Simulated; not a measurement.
Consider KTaO3 in the cubic perovskite structure (space group Pm-3m, No. 221).

```yaml
crystal:
  lattice:
    - [3.98928, 0.00000, 0.00000]
    - [0.00000, 3.98928, 0.00000]
    - [0.00000, 0.00000, 3.98928]
  atoms:
    - { symbol: K, position: [0.00000, 0.00000, 0.00000] }
    - { symbol: Ta, position: [0.50000, 0.50000, 0.50000] }
    - { symbol: O, position: [0.00000, 0.50000, 0.50000] }
    - { symbol: O, position: [0.50000, 0.50000, 0.00000] }
    - { symbol: O, position: [0.50000, 0.00000, 0.50000] }
```

Cartesian axes are those of the cell as printed.

Calculations: r2SCAN/PAW, no spin-orbit coupling, earlier PAW set.

Before the change:

The band gap comes out as 2.64 eV and the pressure is 0.01 GPa.

Now apply this change: the symmetric strain tensor [0.0081 0.0016 0.0022; 0.0016 -0.0121 -0.0123; 0.0022 -0.0123 -0.0021]; the atoms keep their fractional positions, since each sits on an inversion centre and symmetry is kept (no polar shifts allowed).

Problem. Estimate the effect on the energy relative to the base, band gap and pressure.

Solution. The energy grows by 6.3 meV/atom; the band gap drops by 0.055 eV, from 2.64 eV to 2.59 eV; the pressure (mean of the normal stresses, compression positive) rises by 1.47 GPa to 1.48 GPa.

Spin-orbit coupling, missing from the scalar runs, can matter with Ta. Whether these cells are dynamically stable was not tested.
